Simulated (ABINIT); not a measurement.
# Several settings converged on TiAl (P4mm, 2 atoms in the cell)

```xyz
2
Lattice="2.8441 0.0000 0.0000 0.0000 2.8441 0.0000 0.0000 0.0000 4.0903" Properties=species:S:1:pos:R:3 pbc="T T T"
Ti     0.0000     0.0000     0.0500
Al     1.4221     1.4221     2.0452
```

Base method: PBE, norm-conserving pseudopotentials (PseudoDojo nc-sr-05 PBE standard) (plane waves; ABINIT).

Base settings: pseudos = [Ti.upf, Al.upf]; ecut = 42 Ha; occopt = 7; tsmear = 0.00367493 Ha; ngkpt = 5 5 4; nshiftk = 1; shiftk = 0 0 0; potentials = PseudoDojo nc-sr-05 PBE standard; nband = 13; kptopt = 1.

The count of work is k-points × plane waves × bands × iterations; it is no time. 

**The k-point mesh**

The second cell is the first with its lattice scaled by 0.98.

Only quantities that move along the ladder and can be compared are tabulated.

| ngkpt | free energy less the last step's (meV/atom) | energy of the compressed cell less the first (meV/atom) | pressure (GPa) | largest difference of a force vector from the last step's (eV/Å) | count of work / last |
|---|---|---|---|---|---|
| 2 2 2 | -199.38 | -7.23 | -4.27 | 0.566 | 0.024 |
| 3 3 3 | 9.54 | 1.56 | -3.11 | 0.083 | 0.031 |
| 5 5 3 | 29.71 | 10.46 | -1.76 | 0.014 | 0.055 |
| 5 5 4 | 29.66 | 9.32 | -1.88 | 0.015 | 0.084 |
| 7 7 5 | 1.71 | 8.49 | -2.04 | 0.013 | 0.12 |
| 9 9 6 | 2.24 | 8.55 | -2.04 | 0.011 | 0.25 |
| 11 11 8 | -1.16 | 8.38 | -2.06 | 0.006 | 0.49 |
| 13 13 10 | 0.94 | 8.09 | -2.10 | 0.007 | 0.70 |
| 15 15 11 | 0.00 | 8.14 | -2.09 | 0.000 | 1.0 |

Coarsest ngkpt that holds the pressure within 0.1 GPa of the last step, with all finer ones: 7 7 5, at 0.12 of the last step's count of work; the step before is off by 0.21 GPa.

Coarsest ngkpt that holds the free energy within 5 meV/atom of the last step, with all finer ones: 7 7 5, at 0.12 of the last step's count of work; the step before is off by 30 meV/atom.

Coarsest ngkpt that holds the forces within 0.02 eV/Å of the last step, with all finer ones: 5 5 3, at 0.055 of the last step's count of work; the step before is off by 0.083 eV/Å.

The energy difference between the two cells stays within 1 meV/atom of the last step's from 7 7 5 on, the total only from 13 13 10 on: much of the error is common to both cells and cancels.

Two neighbours can agree and both be off: 5 5 3 and 5 5 4 differ by 0.05 meV/atom in the free energy, yet lie about 30 meV/atom from the last step.

**The k-point mesh at a smearing width of 0.05 eV**

In this ladder: tsmear = 0.00183747 Ha.

The second cell is the first with its lattice scaled by 0.98.

Only quantities that move along the ladder and can be compared are tabulated.

| ngkpt | free energy less the last step's (meV/atom) | energy of the compressed cell less the first (meV/atom) | pressure (GPa) | largest difference of a force vector from the last step's (eV/Å) | count of work / last |
|---|---|---|---|---|---|
| 4 4 3 | 37.71 | 8.96 | -2.00 | 0.002 | 0.017 |
| 5 5 4 | 31.63 | 8.85 | -1.97 | 0.006 | 0.026 |
| 6 6 4 | -1.86 | 8.86 | -2.02 | 0.015 | 0.043 |
| 9 9 6 | 1.87 | 8.41 | -2.07 | 0.006 | 0.077 |
| 13 13 9 | 0.54 | 8.16 | -2.10 | 0.003 | 0.18 |
| 15 15 11 | -0.52 | 7.95 | -2.12 | 0.006 | 0.31 |
| 22 22 16 | 0.00 | 8.15 | -2.09 | 0.000 | 1.0 |

Coarsest ngkpt that holds the energy of the compressed cell less the first within 0.5 meV/atom of the last step, with all finer ones: 9 9 6, at 0.077 of the last step's count of work; the step before is off by 0.71 meV/atom.

Coarsest ngkpt that holds the pressure within 0.05 GPa of the last step, with all finer ones: 9 9 6, at 0.077 of the last step's count of work; the step before is off by 0.07 GPa.

Coarsest ngkpt that holds the free energy within 5 meV/atom of the last step, with all finer ones: 6 6 4, at 0.043 of the last step's count of work; the step before is off by 32 meV/atom.

The energy difference between the two cells stays within 1 meV/atom of the last step's from 4 4 3 on, the total only from 13 13 9 on: much of the error is common to both cells and cancels.

**The width of Gaussian smearing**

In this ladder: ngkpt = 8 8 7.

Narrow widths need finer meshes than wide ones, so the last steps can hold mesh noise.

Only quantities that move along the ladder and can be compared are tabulated; pressure and forces are left out, as mesh noise rules them at narrow widths.

```csv
tsmear,free energy less the last step's (meV/atom)
0.0367493 Ha,-217.43
0.0183747 Ha,-56.07
0.0110248 Ha,-19.98
0.00734986 Ha,-7.83
0.00367493 Ha,0.00
```

Widest tsmear that holds the free energy within 5 meV/atom: not settled: the last two steps still differ by 7.8 meV/atom, over half the tolerance, so the ladder does not show it.

On the base run: the starting cell has typed, rounded lattice constants, without a prior relaxation at this level. Its lattice was rescaled by up to half a per cent. One atom was moved a little off its site on purpose. Spin polarisation is off. Without a gap this mesh is coarse (it stands for a supercell whose shortest vector is 14 Å).

Left out of this page: 2 runs of the series outside the window shown, repeating another row's setting, or not comparable.
